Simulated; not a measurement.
Start from MgTe in the zinc blende structure (space group F-43m, No. 216; a = 6.509 Å). Axes: x, y, z lie along the cube axes.

Method: DFT with PBE, PAW potentials and a 420 eV plane-wave cutoff, spin-orbit coupling left out.

Strains are applied to the cell and any free atomic positions relax; under biaxial strain the out-of-plane vector relaxes too.

One change was made to it. Results:

```tsv
quantity	base	after
energy relative to the base (free energy F)	0 meV/atom	+8.5 meV/atom
pressure (mean of the normal stresses, compression positive)	-0.01 GPa	1.08 GPa
valley order (the lowest conduction-band minima on the path, energy above the VBM, named in the base's zone)	Γ 2.33 eV; X along ⟨100⟩ 2.88 eV; L along ⟨111⟩ 3.17 eV	Γ 2.33 eV; X along [100] 2.70 eV; L along [1-11] 3.06 eV; L along [111] 3.38 eV
```

Question: What was done to the base?
A) biaxial strain +1.25 %, plane normal [111], relaxed out of plane
B) biaxial strain −1.67 %, plane normal [111], relaxed out of plane
C) biaxial strain −2.50 %, plane normal [111], relaxed out of plane

Answer: C, biaxial strain −2.50 %, plane normal [111], relaxed out of plane. For comparison, the valley order in the other runs: biaxial strain +1.25 %, plane normal [111], relaxed out of plane gives Γ 2.18 eV; X along [001] 2.81 eV; L along [111] 2.94 eV; L along [1-1-1] 3.09 eV; biaxial strain −1.67 %, plane normal [111], relaxed out of plane gives Γ 2.34 eV; X along [100] 2.78 eV; L along [1-11] 3.11 eV; L along [111] 3.31 eV.

With Te present, leaving out spin-orbit coupling can change the band edges. The levels and masses belong to the bands next to the band gap. Whether these cells are dynamically stable was not tested.
